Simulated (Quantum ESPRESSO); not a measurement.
Quantum ESPRESSO run on Sc (P-3m1, 2 atoms in the cell): self-consistent single point.

Method of the run: PBE, GBRV 1.5 ultrasoft (PBE) pseudopotentials (plane waves; Quantum ESPRESSO).

```xyz
2
Lattice="1.6600 -2.8751 0.0000 1.6600 2.8751 0.0000 0.0000 0.0000 5.2858" Properties=species:S:1:pos:R:3 pbc="T T T"
Sc     1.6600     0.9584     1.3715
Sc     1.6600    -0.9584     3.9644
```

Reference input (self-consistent single point, DFT, PBE, plane waves, GBRV 1.5 ultrasoft (PBE) pseudopotentials): ecutwfc = 50 Ry; ecutrho = 400 Ry; occupations = smearing; smearing = fermi-dirac; degauss = 0.0073499 Ry; potentials = {Sc: sc_pbe_v1.uspp.F.UPF}; K_POINTS = automatic 5 5 3 0 0 0; conv_thr = 1e-10 Ry; mixing_beta = 0.7. This run's input differs from it in these lines:

```diff
@@ -17,2 +17,3 @@
   degauss = 0.0073499
+  nbnd = 11
 /
```

Output, abridged:

```
     Self-consistent Calculation

     iteration #  1     ecut=    50.00 Ry     beta= 0.70

 %%%%%%%%%%%%%%%%%%%%%%%%%%%%%%%%%%%%%%%%%%%%%%%%%%%%%%%%%%%%%%%%%%%%%%%%%%%%%%
     Error in routine efermig (1):
     internal error, cannot bracket Ef
 %%%%%%%%%%%%%%%%%%%%%%%%%%%%%%%%%%%%%%%%%%%%%%%%%%%%%%%%%%%%%%%%%%%%%%%%%%%%%%

     stopping ...
```

The program stopped with an error at about iteration 1. 

The starting cell has typed, rounded lattice constants, without a prior relaxation at this level. Its lattice was rescaled by up to half a per cent. One atom was moved a little off its site on purpose.
